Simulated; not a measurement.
System: MgO2H2 (P-3m1, No. 164). Method: LDA (PAW).

Numerical settings: plane-wave cutoff 520 eV, 12×12×8 k mesh (along the axes of the cell as run), Fermi–Dirac smearing 0.01 eV, scalar-relativistic PAW data made under PBE.

Properties against volume:

Shape and atoms are relaxed at each volume.

```csv
V (Å³/atom),P (GPa),direct gap at Γ (eV),c (Å),a (Å)
7.093,3.23,4.933,4.353,3.067
7.241,1.51,4.797,4.397,3.083
7.388,0.00,4.666,4.442,3.099
7.536,-1.27,4.541,4.490,3.113
7.684,-2.34,4.419,4.541,3.126
```

A straight line through the gaps at Γ against ln V gives a volume deformation potential dE_g(Γ)/d ln V of -6.4 eV: the gap at Γ widens under compression.

Note: the volume lies 9 % below that of the published cell; the bulk modulus comes from volumes at which shape and atoms were relaxed.
